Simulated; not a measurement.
HfS2: response to strain

Start from HfS$_{2}$ in the CdI2 type structure (space group P-3m1, No. 164; a = 3.6057 Å, c = 5.7676 Å; layered, stacked along the Cartesian z axis). Axes: x lies along a and z along c of the hexagonal cell.

Strains are applied to the cell and any free atomic positions relax.

The values are results of PBE-D3(BJ), PAW, 420 eV (spin-orbit coupling left out), not measurements.

Candidates:
(a) uniaxial strain ε_xx = −3.00 %
(b) uniaxial strain ε_xx = −2.50 %
(c) uniaxial strain ε_xx = −1.00 %

For the base:

```
Property    Value
--------  -------
Band gap  0.85 eV
```

Task: Order them by band gap, lowest first.

Result: (a) uniaxial strain ε_xx = −3.00 % (0.63 eV), (b) uniaxial strain ε_xx = −2.50 % (0.69 eV), (c) uniaxial strain ε_xx = −1.00 % (0.79 eV)

With Hf present, leaving out spin-orbit coupling can change the band edges. Stability against distortions was not tested.
